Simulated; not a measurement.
The reference is GeF4 (space group I-43m, No. 217; a = 5.842 Å).

(Cell as relaxed with PBE.)

Levels (PAW, earlier PAW set): PBE (420 eV, scalar-relativistic without spin-orbit coupling); PBEsol (420 eV, scalar-relativistic without spin-orbit coupling).

Each level relaxes its own structure.

| base | PBE | PBEsol |
|---|---|---|
| volume per atom | 19.94 Å³ | 17.83 Å³ |
| lattice parameter a | 5.842 Å | 5.629 Å |
| band gap | 5.70 eV | 5.68 eV |

It is then changed as follows: a hydrostatic pressure of 3 GPa.

```json
[
 {"quantity": "smallest direct gap", "PBE": "5.58 eV", "PBEsol": "?"},
 {"quantity": "volume per atom", "PBE": "14.72 Å³", "PBEsol": "?"},
 {"quantity": "electron mass", "PBE": "0.73 mₑ (at Γ)", "PBEsol": "?"},
 {"quantity": "shift of the gap caused by the change", "PBE": "-0.51 eV", "PBEsol": "?"}
]
```

Task: Predict the PBEsol column.

Result: 
- smallest direct gap, PBEsol: 5.53 eV
- volume per atom, PBEsol: 13.70 Å³
- electron mass, PBEsol: 0.69 mₑ (at Γ)
- shift of the gap caused by the change, PBEsol: -0.53 eV

PBE's smallest direct gap lies 0.05 eV above PBEsol's; PBE's volume per atom lies 1.02 Å³ above PBEsol's (7.4 %); PBE's shift of the gap caused by the change lies 0.028 eV above PBEsol's. Neither level is exact; PBEsol is the comparison here, not a measurement.

Load acts through the strain it causes; cell and atoms are relaxed under it. Effective masses come from finite differences of ±0.01 Å⁻¹. No phonon test of stability was made.
